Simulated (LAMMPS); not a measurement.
An MD run on a melt made from CeO2 (fluorite), 324 atoms, at 2970 K and 0 GPa, brought to that temperature within a few picoseconds.

Method: classical MD, Buckingham potential of Woodley, Battle, Gale and Catlow, Phys. Chem. Chem. Phys. 1, 2535 (1999), used with rigid ions (no shells), PPPM sums, short-range terms cut at 10 Å, modified for these runs by an r^-4 repulsive force inside the short-range force's maximum, run in LAMMPS.

### Question
Estimate the state found, the most common O-Ce-O angle, the coordination number of O by Ce, the first peak of g(r), Ce-O, the density for this model.

### Answer
state found: slow or partial motion within 42 ps, no clear phase; most common O-Ce-O angle: at the 3° bin centred on 103.5°, after smoothing over three bins (mean of all 108°); coordination number of O by Ce: 2.05 (counted to 3.10 Å); first peak of g(r), Ce-O: 2.01 Å, height 12.6; density: 3.28 ± 0.03 g/cm³.

Caution: enthalpy drifts during the constant-pressure average: a transition or slow ageing; fluctuation values are void. Caution: the potential was fitted for structure prediction of static crystals. Here it gives an open network with Ce mostly fourfold coordinated, at 29.1 Å³ per atom against 13.2 Å³ for the model's own fluorite crystal at 0 K. This is a failure of the rigid-ion model: real molten CeO2 is far denser.
